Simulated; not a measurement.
Take CsPbBr3 in the cubic perovskite structure (space group Pm-3m, No. 221; a = 6.003 Å) as the base. Axes: x, y, z lie along the cube axes.

The values are results of PBE, no SOC, not measurements.

For the base:

| Item | Value |
|---|---|
| Band gap | 1.78 eV |

Perturbation: tensile biaxial strain of 2.31 % in the plane normal to [111], as in epitaxy on a mismatched substrate; the out-of-plane cell vector and the atoms relax.

Task: What happens to the electron mass, in-plane stress and band gap?

Result: The electron mass comes out as 0.19 mₑ out of plane, 0.27 mₑ in plane (at R); the mean in-plane stress (compression positive) is -0.5 GPa; the band gap drops by 0.04 eV to 1.74 eV.

With Pb present, leaving out spin-orbit coupling can change the band edges. Effective masses come from finite differences of ±0.01 Å⁻¹. Whether these cells are dynamically stable was not tested. Many cubic perovskites are stable only at high temperature; tilts and polar distortions were not tested. This is not the structure that CsPbBr3 has at room temperature and ambient pressure.
